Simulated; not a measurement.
Start from MgO in the rock salt structure (space group Fm-3m, No. 225; a = 4.214 Å).

The values are results of an electronic-structure code, PBEsol, PAW, cutoff 420 eV, scalar-relativistic without spin-orbit coupling and without spin polarisation, not measurements.

One change was made to it. Results:

The Fermi level relative to the doped band's edge (positive inside the band; to 0.05 eV) is +0.25 eV; the gap character stays direct at Γ; the gap between the host's bands increases by 0.24 eV, from 4.62 eV to 4.86 eV.

Task: Which change produced these results?
(A) holes 7.0×10^21 cm⁻³
(B) holes 1.0×10^22 cm⁻³
(C) holes 2.0×10^22 cm⁻³
(D) electrons 7.0×10^21 cm⁻³

Result: A, holes 7.0×10^21 cm⁻³. For comparison, the Fermi level from band edge in the other runs: holes 1.0×10^22 cm⁻³ gives +0.30 eV; holes 2.0×10^22 cm⁻³ gives +0.40 eV; electrons 7.0×10^21 cm⁻³ gives +2.35 eV.

Carriers are added with a uniform compensating background; total energy and stress of such cells depend on the potential's zero and are not compared. The cell was held at that of undoped MgO. Magnetic order was not tried, though holes in oxygen 2p bands can spin-polarise at such densities, which would shift the Fermi level.
